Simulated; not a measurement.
**wurtzite ZnO: the defect Pb on the Zn site + O vacancy**

Calculation: PBE, PAW (plane waves to 420 eV). A supercell of 96 sites (3×2×2 repeats of a cell of 8 atoms) was used; the energies come from a 2×2×2 shifted sampling of its zone. Sites at the start: the Zn site; O 2.00 Å away. Finite-size correction: monopole term and site-potential alignment. Dielectric constants: PBE linear response of the host. Host gap at this level: 0.74 eV. A cell of this size leaves errors of a few tenths of an eV. PBE underestimates the host's gap, which shifts levels and can delocalise carriers. Spin–orbit coupling is left out, which matters for these heavy elements. Each state is the lowest found from its start.

Formation energies E_f are given with the Fermi level at the valence-band maximum. Chemical conditions: O-rich (Δμ(O) = 0.00 eV, Δμ(Zn) = -2.85 eV, Δμ(Pb) = -2.38 eV, bounded by PbO2 (P4_2/mnm); only phases computed here count, gases as isolated molecules at 0 K). Reference phases: O: O2 molecule in a box, Pb: fcc Pb, Zn: hcp Zn.

The name describes the start; the neighbours show where the atoms ended.

Charges with a result: +2, +1, 0, −1. Others weren't obtained, and one of them could lie lower, also by skipping a charge.

| charge | moment (μB) | largest move off a lattice site (Å) | neighbours of the last Pb atom of the defect at the end (Å) | image correction with alignment (eV) | E_f, O-rich (eV) |
|---|---|---|---|---|---|
| +2 | not spin-polarised | 0.50 | O 2.23, O 2.23, O 2.26 | 0.86 | 1.94 |
| +1† | quenched | 0.50 | O 2.23, O 2.23, O 2.27 | 0.32 | – |
| 0† | not spin-polarised | 0.35 | O 2.30, O 2.30, O 2.34 | 0.00 | – |
| −1† | quenched | 0.37 | O 2.30, O 2.30, O 2.35 | -0.03 | – |

† Not settled in this cell, so no formation energy or level is given: charge +1: a level filled in part, carriers not clearly localised, level within 0.1 eV of a band edge or past it; charge 0: carriers not clearly localised, level within 0.1 eV of a band edge or past it; charge −1: a level filled in part, carriers not clearly localised, level within 0.1 eV of a band edge or past it.

Starting moments that weren't kept: charge +1 began with 1 μB and ended with 0.0; charge −1 began with 1 μB and ended with 0.0.

Flagged in the runs: a doubtful potential alignment, a host whose relaxation on this sampling wasn't shown to rest.

All states together cost very roughly 10 core-hours.
